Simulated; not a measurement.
A computed series for GaN: alloy series

Base system: GaN in the wurtzite structure (space group P6_3mc, No. 186).

```
CELL_PARAMETERS angstrom
      3.18261     0.00000     0.00000
     -1.59131     2.75622     0.00000
      0.00000     0.00000     5.18530
ATOMIC_POSITIONS crystal
  Ga 0.66667 0.33333 0.00091
  Ga 0.33333 0.66667 0.50091
  N  0.66667 0.33333 0.62429
  N  0.33333 0.66667 0.12429
```

The other end (x = 1) is AlN in the wurtzite structure (space group P6_3mc, No. 186): 10.46 Å³/atom, gap 4.09 eV.

Al replaces a fraction x of Ga; each row is one arrangement (x, atoms in the cell, starting space group or random), fully relaxed.

Levels (PAW): PBEsol (420 eV, scalar-relativistic without spin-orbit coupling); HSE06 (420 eV, no spin-orbit coupling).

Band gaps by level, all at the geometries relaxed with PBEsol:

```
case                           PBEsol    HSE06
----------------------------  -------  -------
base                          1.88 eV  3.19 eV
x(Al) = 0.25, 8 atoms, Pm     2.36 eV      ___
x(Al) = 0.5, 8 atoms, Cm      2.89 eV      ___
x(Al) = 0.5, 8 atoms, Pmn2_1  2.87 eV      ___
x(Al) = 0.75, 8 atoms, P3m1   3.28 eV      ___
```

Some entries are withheld; estimate them.


- x(Al) = 0.25, 8 atoms, Pm, HSE06: 3.70 eV
- x(Al) = 0.5, 8 atoms, Cm, HSE06: 4.26 eV
- x(Al) = 0.5, 8 atoms, Pmn2_1, HSE06: 4.24 eV
- x(Al) = 0.75, 8 atoms, P3m1, HSE06: 4.67 eV

Single points use the geometry relaxed with PBEsol. These are small ordered cells, not random alloys; other orderings at the same x differ. Stability against distortions was not tested.
